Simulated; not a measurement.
α-phase Li3N, treated with G0W0@PBEsol (hard PAW, contour deformation).

The cell has the measured lattice parameters. Conventional cell: a = 3.6520 Å, b = 3.6520 Å, c = 3.8660 Å, α = 90.00°, β = 90.00°, γ = 120.00°.

The quasiparticle gap at Γ at a fixed k mesh 6×6×4:

```csv
response cutoff,value (eV)
"150 eV, 342 empty bands",2.021
"200 eV, 527 empty bands",2.086
"250 eV, 736 empty bands",2.124
"300 eV, 968 empty bands",2.147
```

### Question
Taking the value to converge with the response cutoff E as E^(−3/2), extrapolate from the last two rows.

### Answer
With y = y∞ + c/w and weights w = 3953 and 5196 for the last two rows, y∞ = (w2 y2 − w1 y1)/(w2 − w1) = (5196 × 2.147 − 3953 × 2.124)/1243 = 2.220 eV, which lies 0.073 beyond the last row. Successive pairs of rows give 2.206, 2.220, 2.220. The limit also hangs on the law assumed, so its last digits aren't firm.

The other settings are not extrapolated, so this is the limit in one setting alone.

At the last cutoff the smallest gap on this mesh is 1.94 eV, with an edge away from Γ.
